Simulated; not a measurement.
# H2O on the 1x1 (100) surface of rock-salt TiC (cut with top plane C + Ti), one in a 2x2 cell, started at the site 'top Ti'

Host crystal: rock-salt TiC, a metal or without a clear band gap (PBE).

Calculation: PBE (plane waves to 420 eV, PAW).

Model: 35-atom slab, 6.6 Å thick at the start under the adsorbate (thin: gaps and levels are the slab's own), 5x5x1 mesh, Fermi-Dirac 0.1 eV, dipole correction, 16 atoms held, the rest relaxed; symmetry of the start imposed; no spin, no spin-orbit, no U, no dispersion correction. At the end it is bonded to Ti. In PBE it is, or lies within 0.03 eV of, the lowest of the starts that converged.

```json
{
  "adsorption energy against H2O(g)": "-432 meV",
  "work_function_of_the_top_face": "4.10 eV",
  "change_of_the_work_function": "-0.35 eV",
  "change_of_the_step_from_the_bottom_to_the_top_vacuum_level_against_the_clean_slab": "-0.35 eV",
  "energy_released_by_relaxation": "0.18 eV",
  "height of the binding atom over the mean of the host atoms within 0.3 Å of the top one": "2.359 Å",
  "nearest_host_atoms_of_the_binding_atom": "Ti at 2.37 Å, C at 3.05 Å, C at 3.05 Å",
  "largest_move_of_a_host_atom": "0.07 Å",
  "cost": "very roughly 6 core-minutes"
}
```

A negative adsorption energy means that the adsorbate is more stable on the surface than in its reference.
